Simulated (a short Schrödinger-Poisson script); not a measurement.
Solved with a short Schrödinger-Poisson script written for these runs: 1D Poisson equation in equilibrium, electrons quantum, Hartree (BenDaniel-Duke, 12 states a valley, the channel's in-plane mass for all, wave functions free to enter the dielectric), parabolic valleys, classical holes, full ionisation, no traps, pinning or gate leakage.

Structure: MOS inversion layer, SiO2 on p-type GaN, at 300 K.

From the gate side: 3.8 nm SiO2; 330 nm GaN, acceptors 3.7e18 cm⁻³.

The device is made up for the run: typed textbook-type constants, with dimensions and the other settings drawn at random. SiO2: permittivity 3.9, conduction-band edge (eV) 3.2, gap (eV) 9, electron mass (mₑ) 0.5. GaN: permittivity 9.5, conduction-band edge (eV) 0, gap (eV) 3.43, Nv at 300 K (cm⁻³) 4.6e19.

Channel valleys (confinement mass, in-plane density-of-states mass, number): Γ 0.2, 0.2, 1. At the gate the conduction-band edge of layer 1 lies 3.75 eV − eVg above the Fermi level of the channel; the field vanishes at the back. Gaps are held at their typed values at every temperature. Mesh 0.03 nm at interfaces.

### Question
Give the sheet density of all electrons at Vg = 4.65 V (cm⁻²); the capacitance at Vg = 4.65 V (μF/cm²); the sheet density of all electrons at Vg = 2.85 V (cm⁻²).

### Answer
sheet density of all electrons at Vg = 4.65 V (cm⁻²): 7.98e12; capacitance at Vg = 4.65 V (μF/cm²): 2.00; sheet density of all electrons at Vg = 2.85 V (cm⁻²): 1.86e9. In real p-type GaN the Mg acceptor is only partly ionised, and so wide a gap doesn't supply an inversion layer without source and drain.
